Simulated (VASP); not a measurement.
## BAs: stress against strain

BAs (zinc blende, F-43m, 13.631 Å³/atom and stress up to 0.01 GPa in the relaxed cell, cube axes along x, y and z) under an equal strain ε along x and y, with z held. PBEsol in VASP (plane waves, PAW), 600 eV, 12×12×12 Γ-centred mesh, Gaussian smearing 0.05 eV; ions are relaxed, or left where forces stay under 0.02 eV/Å, within the symmetry of each cell. Stress is positive for a compressed cell.

Here s stands for strain and y for stress xx.

```
strain (%)  stress xx (GPa)
----------  ---------------
-3.00                     ?
-1.50                  5.60
-1.00                  3.65
-0.50                  1.79
0.00                   0.00
0.50                  -1.71
1.00                  -3.35
1.50                  -4.91
```

Taking a straight line for y over the 7 complete rows: Means: s 0, y 0.153. About the means, the sum of products is -24.515 and the sum of squares of s is 7.0000; the slope is their ratio. Least squares gives y = 0.153 - 3.5021·s. Residuals (row less fit): 0.194, -0.005, -0.114, -0.153, -0.112, -0.001, 0.190; standard error 0.157 (degrees of freedom: 5). The slope gives the elastic constants C11 + C12 = 350 ± 6 GPa (± standard error of the fit, which holds the terms cut off).

Question: Predict the withheld y at s = -3.00 from the fit, and compare with the calculation.

Answer: y = 0.153 - 3.5021 × (-3.0) = 10.659 GPa. The calculation gives 11.98 GPa, 1.321 GPa above the prediction (7.8 % of the range of y in the table). The row lies outside the fitted rows, so this is an extrapolation. From the scatter of the fitted rows alone, a prediction at this place has a standard error of 0.244 GPa, so the miss is 5.4 times that.

A polynomial of degree 2 through the 12 other runs of the series gives 11.92 there, so most of the miss is curvature that the fit leaves out. Rows are the converged runs of the series near zero and its far end, less any whose ions stayed unrelaxed beside relaxed ones; series whose fitted rows scatter by over a few per cent of the range, as at a crossing or softening among them, aren't shown in this form. Most that stay on the fit to the last digits aren't either.
